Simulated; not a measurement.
## Step by step: formation energy of BeSe (zinc blende, F-43m) from the elements

We look at the formation energy of BeSe (zinc blende, F-43m) from the elements. Reaction: Se (P3₁21) + Be (hcp) → BeSe (zinc blende). The sign is products less reactants. The value is per atom of the solid.

BeSe (zinc blende, F-43m), 2 atoms in the cell. Conventional cell: a = b = c = 5.108 Å, α = β = γ = 90.00°.

Setting: static, neutral cells (PAW) whose structures rest at the PBE+D3(BJ) level. The program runs with its PAW set soft_1. Other levels take these structures. The lattices are those relaxed with PBE+D3(BJ), so at other levels the solids can be strained. A dispersion term (D3(BJ), or D4 for r2SCAN) was computed beside these levels and is taken off wherever the name lacks it. Space groups of crystals are read within 0.01 Å.

Total energies of the cells in eV, at zero smearing width. They compare only within one column; the weights balance every element.

```
cell                atoms  weight           PBE
------------------  -----  ------  ------------
BeSe (zinc blende)      2      +3   -5563.43342
Se (P3₁21)              3      −1  -16407.17990
Be (hcp)                2    −3/2    -185.50532
```

PBE: 3 × (-5563.43342) − (-16407.17990) − 3/2 × (-185.50532) = -4.862 eV; dividing by 6 atoms gives -0.81 eV/atom.

What follows from the PBE value: A formula unit of BeSe has 2 atoms, so it forms with -0.8104 × 2 = -1.621 eV, or -156.4 kJ/mol at 96.485 kJ/mol per eV.
